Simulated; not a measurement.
Antifluorite Rb₂S, treated with Hartree–Fock (plane waves, PAW).

Run with plane-wave cutoff 460 eV, 6×6×6 k mesh, Fermi–Dirac smearing 0.01 eV, scalar-relativistic PAW data made under PBE.

Cell (measured lattice):

Space group Fm-3m (No. 225); a = b = c = 7.6498 Å, α = β = γ = 90.00°

```
atom  site  symmetry       x       y       z
----  ----  --------  ------  ------  ------
Rb      8c      -43m  0.2500  0.2500  0.2500
S       4a      m-3m  0.0000  0.0000  0.0000
```
(The calculation used a cell of 3 atoms; values per cell refer to that cell.)

Task: Predict the band gap and smallest direct gap on the k points sampled.

Result: 
* **band gap**: 8.61 eV (on the SCF k mesh)
* **smallest direct gap on the k points sampled**: 9.10 eV

Note: cell and atoms aren't relaxed at this level (pressure 3.2 GPa).

Spin–orbit coupling is not included.

The computed numbers hold no vibrational or temperature effects.

The program is an electronic-structure code.
